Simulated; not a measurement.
The reference is InP in the zinc blende structure (space group F-43m, No. 216).

```
CELL_PARAMETERS angstrom
      0.00000     2.93928     2.93928
      2.93928     0.00000     2.93928
      2.93928     2.93928     0.00000
ATOMIC_POSITIONS crystal
  P  0.25000 0.25000 0.25000
  In 0.00000 0.00000 0.00000
```

Cartesian axes are those of the cell as printed.

Computed with DFT with PBEsol, PAW potentials and a 420 eV plane-wave cutoff, no spin-orbit coupling.

Base values:

| Property | Value |
|---|---|
| Valence-band top at Γ | 0.00, 0.00, 0.00 eV |

It is then changed as follows: tensor shear ε_xy = +0.57 % (engineering shear γ = 0.0114); the atoms relax in the strained cell.

Problem. Estimate the effect on the energy relative to the base.

Solution. The energy increases by 0.4 meV/atom.

Problem. Estimate the effect on the stress.

Solution. The stress (xx, yy, zz, yz, xz, xy; compression positive) comes out as (0.00, 0.00, -0.01, 0.00, 0.00, -0.48) GPa.

Problem. How does this affect the valence-band top at Γ?

Solution. The valence-band top at Γ (three highest levels, from the VBM) goes from 0.00, 0.00, 0.00 eV to 0.00, -0.04, -0.08 eV.

The levels and masses belong to the bands next to the band gap. No phonon test of stability was made.
